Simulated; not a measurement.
Input:

End structure of H on the unreconstructed (001) (indexed on the two-atom tetragonal cell) surface of TiAl (top plane Ti), one in a 2x2 cell, started at the site 'top Ti':

```yaml
crystal:
  lattice:
    - [5.65099, 0.00000, 0.00000]
    - [0.00000, 5.65099, 0.00000]
    - [0.00000, 0.00000, 27.50000]
  atoms:
    - { symbol: Ti, position: [0.25000, 0.25000, 0.35546] }
    - { symbol: Ti, position: [0.25000, 0.75000, 0.35546] }
    - { symbol: Ti, position: [0.75000, 0.25000, 0.35546] }
    - { symbol: Ti, position: [0.75000, 0.75000, 0.35546] }
    - { symbol: Al, position: [0.00000, 0.00000, 0.42592] }
    - { symbol: Al, position: [0.00000, 0.50000, 0.42592] }
    - { symbol: Al, position: [0.50000, 0.00000, 0.42592] }
    - { symbol: Al, position: [0.50000, 0.50000, 0.42592] }
    - { symbol: Ti, position: [0.25000, 0.25000, 0.50052] }
    - { symbol: Ti, position: [0.25000, 0.75000, 0.49977] }
    - { symbol: Ti, position: [0.75000, 0.25000, 0.49977] }
    - { symbol: Ti, position: [0.75000, 0.75000, 0.50055] }
    - { symbol: Al, position: [0.99938, 0.99938, 0.57401] }
    - { symbol: Al, position: [0.99938, 0.50062, 0.57401] }
    - { symbol: Al, position: [0.50062, 0.99938, 0.57401] }
    - { symbol: Al, position: [0.50062, 0.50062, 0.57401] }
    - { symbol: Ti, position: [0.25000, 0.25000, 0.64306] }
    - { symbol: Ti, position: [0.25000, 0.75000, 0.64599] }
    - { symbol: Ti, position: [0.75000, 0.25000, 0.64599] }
    - { symbol: Ti, position: [0.75000, 0.75000, 0.64344] }
    - { symbol: H, position: [0.25000, 0.25000, 0.70858] }
```

Slab: 21 atoms, 7.9 Å thick at the start under the adsorbate (thin: gaps and levels are the slab's own); k 5x5x1, smearing 0.1 eV, dipole-corrected; 8 atoms held, the rest relaxed; held to the start's symmetry, so lower structures may exist; no spin, no spin-orbit, no U, no dispersion correction.

A negative energy means that adsorption releases energy.

### Question
What shift of the top vacuum level against the same slab when clean does PBE run with an electronic-structure code give?

### Answer
0.18 eV

### Question
Estimate the work function of the top face that PBE returns for this input.

### Answer
4.57 eV

### Question
What adsorption energy against ½ H2(g) does PBE give?

### Answer
-0.086 eV

### Question
Read off the end structure above: how high, in bohr, does H stand over the mean height of the four top Ti atoms?

### Answer
3.324 bohr
